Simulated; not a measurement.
# Converging the k-point mesh at a smearing width of 0.05 eV: Pt3Ti (P4mm, 4 atoms in the cell)

```
Pt3Ti
1.0
    3.93960     0.00000     0.00000
    0.00000     3.93960     0.00000
    0.00000     0.00000     3.93960
Ti Pt
1 3
Direct
  0.00000   0.00000   0.01269
  0.00000   0.50000   0.50000
  0.50000   0.00000   0.50000
  0.50000   0.50000   0.00000
```

Method of the run: PBE (plane waves, PAW).

Base settings: basis.ecutwfc = 420 eV; kpoints.mp_grid.grid = 8 8 8; hamiltonian.xc = pbe; hamiltonian.pseudopotentials = {kind: paw} (the program's default PAW files); scf.occupations.method = gaussian; scf.occupations.width = 0.1 eV.

In this ladder: scf.occupations.width = 0.05 eV.

The second cell is the first with its lattice scaled by 0.98.

Only quantities that move along the ladder and can be compared are tabulated.

The count of work is k-points × plane waves × bands × iterations; it is no time. 

The starting cell has typed, rounded lattice constants, without a prior relaxation at this level. Its lattice was rescaled by up to half a per cent. One atom was moved a little off its site on purpose. Spin polarisation is off. The program's pressure includes its estimate of the finite-basis (Pulay) stress.

Steps (kpoints.mp_grid.grid): 3 3 3; 4 4 4; 5 5 5; 6 6 6; 8 8 8; 9 9 9; 11 11 11; 14 14 14; 16 16 16; 20 20 20.

**Question.** What is the coarsest kpoints.mp_grid.grid that holds the energy of the compressed cell less the first within 0.5 meV/atom of the last step, with all finer ones?

**Answer.** 6 6 6, at 0.055 of the last step's count of work; the step before is off by 0.89 meV/atom.

**Question.** What is the coarsest kpoints.mp_grid.grid that holds the free energy within 5 meV/atom of the last step, with all finer ones?

**Answer.** 4 4 4, at 0.029 of the last step's count of work; the step before is off by 37 meV/atom.

**Question.** What is the coarsest kpoints.mp_grid.grid that holds the forces within 0.02 eV/Å of the last step, with all finer ones?

**Answer.** 5 5 5, at 0.033 of the last step's count of work; the step before is off by 0.028 eV/Å.

| kpoints.mp_grid.grid | free energy less the last step's (meV/atom) | energy of the compressed cell less the first (meV/atom) | pressure (GPa) | largest difference of a force vector from the last step's (eV/Å) | count of work / last |
|---|---|---|---|---|---|
| 3 3 3 | 37.03 | 65.61 | 3.48 | 0.023 | 0.012 |
| 4 4 4 | -0.93 | 53.10 | 1.32 | 0.028 | 0.029 |
| 5 5 5 | 3.60 | 53.71 | 1.55 | 0.006 | 0.033 |
| 6 6 6 | 1.72 | 54.28 | 1.57 | 0.010 | 0.055 |
| 8 8 8 | 0.84 | 54.50 | 1.68 | 0.001 | 0.12 |
| 9 9 9 | -0.04 | 54.39 | 1.64 | 0.004 | 0.12 |
| 11 11 11 | -0.39 | 54.29 | 1.59 | 0.002 | 0.17 |
| 14 14 14 | -0.09 | 54.70 | 1.67 | 0.004 | 0.40 |
| 16 16 16 | -0.17 | 54.61 | 1.65 | 0.000 | 0.56 |
| 20 20 20 | 0.00 | 54.61 | 1.65 | 0.000 | 1.0 |

The energy difference between the two cells stays within 1 meV/atom of the last step's from 5 5 5 on, the total only from 8 8 8 on: much of the error is common to both cells and cancels.

Keys are those of the program.
